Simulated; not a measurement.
A structure of AlN 3C slid on a shuffle plane (in a parent form that need not be the stable one) off equilibrium:

```
CELL_PARAMETERS angstrom
      3.11347     0.00000     0.00000
     -1.55674     2.69635     0.00000
      0.93404     0.00000    15.25283
ATOMIC_POSITIONS crystal
  Al 0.00000 0.00000 0.00000
  N  0.96250 0.00000 0.12500
  Al 0.28333 0.66667 0.16667
  N  0.24583 0.66667 0.29167
  Al 0.56667 0.33333 0.33333
  N  0.52917 0.33333 0.45833
  Al 0.85000 0.00000 0.50000
  N  0.81250 0.00000 0.62500
  Al 0.13333 0.66667 0.66667
  N  0.09583 0.66667 0.79167
  Al 0.41667 0.33333 0.83333
  N  0.67917 0.33333 0.95833
```

Calculation: PBE (plane waves to 420 eV, PAW). Spin–orbit coupling is left out. Its k-point mesh 9×9×2, Fermi–Dirac width 0.01 eV.

Q: What forces act on the atoms (eV/Å, in the order given)?

A: 
```json
[
 {"atom": "Al1", "Fx": "-0.096", "Fy": "-0.286", "Fz": "0.542"},
 {"atom": "N2", "Fx": "-0.062", "Fy": "0.008", "Fz": "0.067"},
 {"atom": "Al3", "Fx": "0.009", "Fy": "0.004", "Fz": "-0.055"},
 {"atom": "N4", "Fx": "-0.005", "Fy": "-0.001", "Fz": "0.049"},
 {"atom": "Al5", "Fx": "0.001", "Fy": "0.000", "Fz": "-0.048"},
 {"atom": "N6", "Fx": "0.000", "Fy": "0.001", "Fz": "0.047"},
 {"atom": "Al7", "Fx": "0.004", "Fy": "0.001", "Fz": "-0.048"},
 {"atom": "N8", "Fx": "0.017", "Fy": "0.001", "Fz": "0.043"},
 {"atom": "Al9", "Fx": "0.029", "Fy": "0.054", "Fz": "-0.112"},
 {"atom": "N10", "Fx": "0.164", "Fy": "0.415", "Fz": "-0.303"},
 {"atom": "Al11", "Fx": "1.132", "Fy": "0.179", "Fz": "0.361"},
 {"atom": "N12", "Fx": "-1.193", "Fy": "-0.376", "Fz": "-0.542"}
]
```
